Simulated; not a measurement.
zinc blende CdTe, (110) cell, strained to Sn (held in plane at the lattice of Sn) (the substrate's cell is 0.1 % off cubic on its mesh, so the two in-plane strains differ): strain +0.66 and +0.52 % in plane, -0.49 % along the normal after relaxing.

```xyz
4
Lattice="4.7104 0.0000 0.0000 0.0000 6.6520 0.0000 0.0000 0.0000 4.6562" Properties=species:S:1:pos:R:3 pbc="T T T"
Cd     0.0000     0.0079     0.0000
Te     2.3552     1.6551     0.0000
Cd     2.3552     3.3339     2.3281
Te     0.0000     4.9811     2.3281
```

Values marked by level come from PBE (plane waves to 420 eV, PAW); r2SCAN (plane waves to 500 eV, PAW); PBE with spin-orbit coupling (plane waves to 420 eV, PAW); HSE06 (plane waves to 420 eV, PAW). Geometries and values that name no level are of the first. Values not marked SOC have no spin–orbit coupling. Its k-point mesh 7×5×7, Fermi–Dirac width 0.01 eV. HSE06 ran on meshes of its own (4×3×4); its edges and gaps are taken over the mesh and over extra points off it, mostly where PBE has its edges.

All levels ran on one geometry.

```
level     mesh  gap (eV)  valence edge over the mean potential (eV)  conduction edge (eV)
-------  -----  --------  -----------------------------------------  --------------------
PBE      7×5×7      0.53                                      -0.19                  0.35
r2SCAN   7×5×7      1.02                                      -0.44                  0.58
HSE06    4×3×4      1.37                                      -0.67                  0.70
PBE+SOC  7×5×7      0.28                                       0.07                  0.35
```
